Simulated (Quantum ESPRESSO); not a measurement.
Output of a Quantum ESPRESSO run (abridged):

```
     Message from routine setup:
     using ibrav=0 with symmetry is DISCOURAGED, use correct ibrav instead
     G-vector sticks info
     --------------------
     sticks:   dense  smooth     PW     G-vecs:    dense   smooth      PW
     Sum         949     749    225                21823    15515    2553

     bravais-lattice index     =            0
     lattice parameter (alat)  =       7.6850  a.u.
     unit-cell volume          =     453.8625 (a.u.)^3
     number of atoms/cell      =            2
     number of atomic types    =            2
     number of electrons       =        22.00
     number of Kohn-Sham states=           15
     kinetic-energy cutoff     =      40.0000  Ry
     charge density cutoff     =     200.0000  Ry
     scf convergence threshold =      1.0E-11
     mixing beta               =       0.7000
     number of iterations used =            8  plain     mixing
     Exchange-correlation= SLA  PW   PSX  PSC
                           (   1   4  10   8   0   0   0)

     crystal axes: (cart. coord. in units of alat)
               a(1) = (   1.000000   0.000000   0.000000 )
               a(2) = (   0.000000   1.000000   0.000000 )
               a(3) = (   0.000000   0.000000   1.000000 )

     reciprocal axes: (cart. coord. in units 2 pi/alat)
               b(1) = (  1.000000  0.000000  0.000000 )
               b(2) = (  0.000000  1.000000  0.000000 )
               b(3) = (  0.000000  0.000000  1.000000 )

     ./sr_pbesol_v1.uspp.F.UPF
     Pseudo is Ultrasoft + core correction, Zval = 10.0
     Using radial grid of  883 points,  6 beta functions with:
     Q(r) pseudized with  6 coefficients,  rinner =    1.400   1.400   1.400
                                                       1.400   1.400

     ./cd_pbesol_v1.uspp.F.UPF
     Pseudo is Ultrasoft + core correction, Zval = 12.0
     Using radial grid of  889 points,  6 beta functions with:
     Q(r) pseudized with  6 coefficients,  rinner =    1.000   1.000   1.000
                                                       1.000   1.000

     atomic species   valence    mass     pseudopotential
     Sr               10.00    87.62000     Sr( 1.00)
     Cd               12.00   112.41400     Cd( 1.00)

     48 Sym. Ops., with inversion, found

   Cartesian axes

     site n.     atom                  positions (alat units)
         1        Sr     tau(   1) = (   0.5000000   0.5000000   0.5000000  )
         2        Cd     tau(   2) = (   0.0000000   0.0000000   0.0000000  )

   Crystallographic axes

     site n.     atom                  positions (cryst. coord.)
         1        Sr     tau(   1) = (  0.5000000  0.5000000  0.5000000  )
         2        Cd     tau(   2) = (  0.0000000  0.0000000  0.0000000  )

     number of k points=    56  Fermi-Dirac smearing, width (Ry)=  0.0073
                       cart. coord. in units 2pi/alat
        k(    1) = (   0.0000000   0.0000000   0.0000000), wk =   0.0015026
        k(    2) = (   0.0000000   0.0000000   0.0909091), wk =   0.0090158
        k(    3) = (   0.0000000   0.0000000   0.1818182), wk =   0.0090158
   [... 53 lines left out ...]

     Dense  grid:    21823 G-vectors     FFT dimensions: (  36,  36,  36)

     Smooth grid:    15515 G-vectors     FFT dimensions: (  32,  32,  32)

     Initial potential from superposition of free atoms

     starting charge      21.4692, renormalised to      22.0000

     negative rho (up, down):  8.345E-02 0.000E+00

     Self-consistent Calculation

     iteration #  1     ecut=    40.00 Ry     beta= 0.70
     Davidson diagonalization with overlap

---- Real-time Memory Report at c_bands before calling an iterative solver
           113 MiB given to the printing process from OS
            44 MiB allocation reported by mallinfo(arena+hblkhd)
------------------
     ethr =  1.00E-02,  avg # of iterations =  2.3

     Threshold (ethr) on eigenvalues was too large:
     Diagonalizing with lowered threshold

     Davidson diagonalization with overlap

---- Real-time Memory Report at c_bands before calling an iterative solver
           141 MiB given to the printing process from OS
            49 MiB allocation reported by mallinfo(arena+hblkhd)
------------------
     ethr =  4.92E-04,  avg # of iterations =  1.2

     negative rho (up, down):  8.134E-02 0.000E+00

     total energy              =    -184.56429131 Ry
     estimated scf accuracy    <       0.10732248 Ry

     iteration #  2     ecut=    40.00 Ry     beta= 0.70
     Davidson diagonalization with overlap

---- Real-time Memory Report at c_bands before calling an iterative solver
           144 MiB given to the printing process from OS
            53 MiB allocation reported by mallinfo(arena+hblkhd)
------------------
     ethr =  4.88E-04,  avg # of iterations =  2.1

     negative rho (up, down):  8.333E-02 0.000E+00

     total energy              =    -184.58937368 Ry
     estimated scf accuracy    <       0.00744120 Ry

     iteration #  3     ecut=    40.00 Ry     beta= 0.70
     Davidson diagonalization with overlap

---- Real-time Memory Report at c_bands before calling an iterative solver
           145 MiB given to the printing process from OS
            53 MiB allocation reported by mallinfo(arena+hblkhd)
------------------
     ethr =  3.38E-05,  avg # of iterations =  3.2

     negative rho (up, down):  8.366E-02 0.000E+00

     total energy              =    -184.59105042 Ry
     estimated scf accuracy    <       0.00104574 Ry

   [... 4 blocks of this kind left out ...]

     iteration #  8     ecut=    40.00 Ry     beta= 0.70
     Davidson diagonalization with overlap

---- Real-time Memory Report at c_bands before calling an iterative solver
           148 MiB given to the printing process from OS
            55 MiB allocation reported by mallinfo(arena+hblkhd)
------------------
     ethr =  3.79E-11,  avg # of iterations =  5.0

     negative rho (up, down):  8.377E-02 0.000E+00

     total energy              =    -184.59136705 Ry
     estimated scf accuracy    <          3.8E-10 Ry

     iteration #  9     ecut=    40.00 Ry     beta= 0.70
     Davidson diagonalization with overlap

---- Real-time Memory Report at c_bands before calling an iterative solver
           148 MiB given to the printing process from OS
            56 MiB allocation reported by mallinfo(arena+hblkhd)
------------------
     ethr =  1.74E-12,  avg # of iterations =  4.3

     negative rho (up, down):  8.377E-02 0.000E+00

     End of self-consistent calculation

          k = 0.0000 0.0000 0.0000 (  1935 PWs)   bands (ev):

   -28.1214 -10.0798 -10.0798 -10.0798  -0.8662  -0.8662  -0.7350  -0.7350
    -0.7350   1.9646   9.0088   9.0088  11.4712  11.4712  11.4712

     occupation numbers
     1.0000   1.0000   1.0000   1.0000   1.0000   1.0000   1.0000   1.0000
     1.0000   1.0000   0.0000   0.0000   0.0000   0.0000   0.0000

          k = 0.0000 0.0000 0.0909 (  1919 PWs)   bands (ev):

   -28.1206 -10.0958 -10.0786 -10.0786  -0.8643  -0.8539  -0.7373  -0.7373
    -0.7341   2.0567   8.8468   9.0347  11.2101  11.2101  11.2392

     occupation numbers
     1.0000   1.0000   1.0000   1.0000   1.0000   1.0000   1.0000   1.0000
     1.0000   1.0000   0.0000   0.0000   0.0000   0.0000   0.0000

   [... 54 blocks of this kind left out ...]

     the Fermi energy is     7.6294 ev

!    total energy              =    -184.59136705 Ry
     estimated scf accuracy    <          3.2E-12 Ry
     smearing contrib. (-TS)   =      -0.00380298 Ry
     internal energy E=F+TS    =    -184.58756407 Ry

     The total energy is F=E-TS. E is the sum of the following terms:
     one-electron contribution =     -50.52135586 Ry
     hartree contribution      =      38.12152048 Ry
     xc contribution           =     -57.05823059 Ry
     ewald contribution        =    -115.12949810 Ry

     convergence has been achieved in   9 iterations

     negative rho (up, down):  8.377E-02 0.000E+00

     Forces acting on atoms (cartesian axes, Ry/au):

     atom    1 type  1   force =     0.00000000    0.00000000    0.00000000
     atom    2 type  2   force =     0.00000000    0.00000000    0.00000000

     Total force =     0.000000     Total SCF correction =     0.000000

     negative rho (up, down):  8.377E-02 0.000E+00
          total   stress  (Ry/bohr**3)                   (kbar)     P=      -17.22
  -0.00011708   0.00000000   0.00000000          -17.22        0.00        0.00
   0.00000000  -0.00011708   0.00000000            0.00      -17.22        0.00
   0.00000000   0.00000000  -0.00011708            0.00        0.00      -17.22

   JOB DONE.
```

Task: Write an input that gives this output.

Result: Other spellings and defaults could give the same log, and not every line can be read from it. The input that was run (DFT, PBEsol, plane waves, GBRV 1.5 ultrasoft (PBESOL) pseudopotentials):

```fortran
&CONTROL
    calculation = 'scf'
    outdir = './tmp'
    pseudo_dir = './'
    verbosity = 'high'
    tprnfor = .true.
    tstress = .true.
/
&SYSTEM
    ibrav = 0
    nat = 2
    ntyp = 2
    ecutwfc = 40
    ecutrho = 200
    occupations = 'smearing'
    smearing = 'fd'
    degauss = 0.0073499
/
&ELECTRONS
    conv_thr = 1.0e-11
/
ATOMIC_SPECIES
Sr    87.6200  sr_pbesol_v1.uspp.F.UPF
Cd   112.4140  cd_pbesol_v1.uspp.F.UPF
CELL_PARAMETERS {angstrom}
   4.066704000     0.000000000     0.000000000
   0.000000000     4.066704000     0.000000000
   0.000000000     0.000000000     4.066704000
ATOMIC_POSITIONS {angstrom}
Sr    2.033352000    2.033352000    2.033352000
Cd    0.000000000    0.000000000    0.000000000
K_POINTS {automatic}
11 11 11  0 0 0
```

The starting cell comes from a database of computed structures (which also holds hypothetical and non-ambient phases and stackings), without a prior relaxation at this level. Its lattice was rescaled by a random factor within 2.5 % of one.
